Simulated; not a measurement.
# A computed series for GaSb: response to strain

The parent structure is GaSb in the zinc blende structure (space group F-43m, No. 216; a = 6.049 Å). Axes: x, y, z lie along the cube axes.

Strains are applied to the cell and any free atomic positions relax.

The values are results of LDA/PAW, without spin-orbit coupling, not measurements.

Notes on the quantities. band gap: uncertain: the Fermi level lies in a band; the base alone; energy relative to the base: free energy F.

| variant | band gap | energy relative to the base | shortest interatomic distance |
|---|---|---|---|
| base | 0.07 eV | 0 meV/atom | 2.619 Å |
| tensor shear ε_xy = +1.14 % | zero | +1.9 meV/atom | 2.611 Å |
| tensor shear ε_xy = +1.71 % | zero | +4.2 meV/atom | 2.608 Å |
| tensor shear ε_xy = +1.43 % | zero | +3.0 meV/atom | 2.609 Å |
| tensor shear ε_xy = +0.57 % | zero | +0.5 meV/atom | 2.615 Å |
| tensor shear ε_xy = +0.86 % | zero | +1.1 meV/atom | 2.613 Å |
| tensor shear ε_xy = +2.00 % | 0.05 eV | +5.8 meV/atom | 2.606 Å |
| tensor shear ε_xy = +0.29 % | zero | +0.1 meV/atom | 2.617 Å |

Spin-orbit coupling, missing from the scalar runs, can matter with Sb. Whether these cells are dynamically stable was not tested. All final runs are without spin polarisation. Gaps under 0.05 eV, about the width of the smearing, are given as zero, so "zero" doesn't mean that the gap has closed. The 0.05 eV at 2.00 % shear lies right at this limit and is no evidence that a gap reopens. A zero or small gap of GaSb can be the functional's error rather than a property of the material.
